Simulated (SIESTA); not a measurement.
Several settings converged on LiI (I4mm, 2 atoms in the cell)

```
CELL_PARAMETERS angstrom
      0.00000     3.02505     3.02505
      3.02505     0.00000     3.02505
      3.02505     3.02505     0.00000
ATOMIC_POSITIONS crystal
  Li 0.00826 0.00826 0.99174
  I  0.50000 0.50000 0.50000
```

Base method: GGA PBE, numerical atomic orbitals TZP, PseudoDojo PBE standard norm-conserving potentials (rewritten from UPF to PSML) in SIESTA.

Base settings: XC.functional = GGA; XC.authors = PBE; potentials = PseudoDojo PBE standard; PAO.BasisSize = TZP; PAO.EnergyShift = 0.01 Ry; MeshCutoff = 300 Ry; kgrid.MonkhorstPack = 6 6 6; OccupationFunction = FD; ElectronicTemperature = 50 meV; PAO.Polarization.NonPerturbative = true.

**The cutoff for other potential files**

Level: DFT, GGA PBE, numerical atomic orbitals TZP, PseudoDojo PBE stringent norm-conserving potentials (rewritten from UPF to PSML).

In this ladder: pseudopotentials = PseudoDojo PBE stringent.

The second cell is the first with its lattice scaled by 0.98.

The k-mesh stays at the base's, so the ladder's end is converged at best in this setting alone.

Only quantities that move along the ladder and can be compared are tabulated.

```tsv
MeshCutoff	free energy less the last step's (meV/atom)	energy of the compressed cell less the first (meV/atom)	pressure (GPa)	largest difference of a force vector from the last step's (eV/Å)
165 Ry (204 Ry used)	-47.60	-17.91	-3.20	0.003
210 Ry (232 Ry used)	-26.56	-38.95	-3.35	0.008
255 Ry (294 Ry used)	-10.52	-30.58	-3.50	0.001
360 Ry (362 Ry used)	-6.15	-28.51	-3.39	0.003
450 Ry (522 Ry used)	-1.05	-30.24	-3.74	0.000
600 Ry (661 Ry used)	0.00	-28.32	-3.79	0.000
```

Coarsest MeshCutoff that holds the free energy within 5 meV/atom of the last step, with all finer ones: 450 Ry (522 Ry used); the step before is off by 6.2 meV/atom.

Coarsest MeshCutoff that holds the energy of the compressed cell less the first within 1 meV/atom: not settled: the last two steps still differ by 1.9 meV/atom, over half the tolerance, so the ladder does not show it.

Coarsest MeshCutoff that holds the forces within 0.005 eV/Å of the last step, with all finer ones: 255 Ry (294 Ry used); the step before is off by 0.008 eV/Å.

The pressure ends at -3.79 GPa, against -0.37 GPa with the standard files in the same cell and at the same basis size (TZP). The energy of the compressed cell less the first differs likewise: -28.32 meV/atom, against 1.21 meV/atom with the standard files. A finer MeshCutoff closes neither gap, so convergence in the cutoff does not make this pressure or this energy difference reliable.

**The setting basis size**

Level: DFT, GGA PBE, numerical atomic orbitals (SZ to TZDP), PseudoDojo PBE standard norm-conserving potentials (rewritten from UPF to PSML).

Moved along: PAO.BasisSize.

The second cell is the first with its lattice scaled by 0.98.

The mesh stays at the base's, so the ladder's end is converged at best in this setting alone.

The sets are ordered by size and need not be nested.

Only quantities that move along the ladder and can be compared are tabulated.

| basis (functions) | energy of the compressed cell less the first (meV/atom) | pressure (GPa) | largest difference of a force vector from the last step's (eV/Å) | gap on the mesh (eV) |
|---|---|---|---|---|
| SZ (6) | 2.33 | -0.37 | 0.012 | 4.429 |
| DZ (11) | -9.91 | -1.43 | 0.015 | 4.261 |
| SZP (14) | 4.11 | -0.05 | 0.002 | 4.750 |
| DZP (19) | 1.97 | -0.28 | 0.007 | 4.488 |
| TZP (24) | 1.21 | -0.37 | 0.004 | 4.483 |
| TZDP (32) | 2.96 | -0.19 | 0.000 | 4.504 |

Coarsest basis (functions) that holds the energy of the compressed cell less the first within 2 meV/atom: not settled: the last two steps still differ by 1.8 meV/atom, over half the tolerance, so the ladder does not show it.

Coarsest basis (functions) that holds the gap on the mesh within 0.05 eV of the last step, with all finer ones: DZP (19); the step before is off by 0.25 eV.

Coarsest basis (functions) that holds the pressure within 1 GPa of the last step, with all finer ones: SZP (14); the step before is off by 1.2 GPa.

On the base run: the starting cell has typed, rounded lattice constants, without a prior relaxation at this level. Its lattice was rescaled by up to half a per cent. One atom was moved a little off its site on purpose. Spin-orbit coupling is off. Values carry the incompleteness of an atom-centred basis.

Left out of this page: 2 runs of the series outside the window shown, repeating another row's setting, or not comparable.
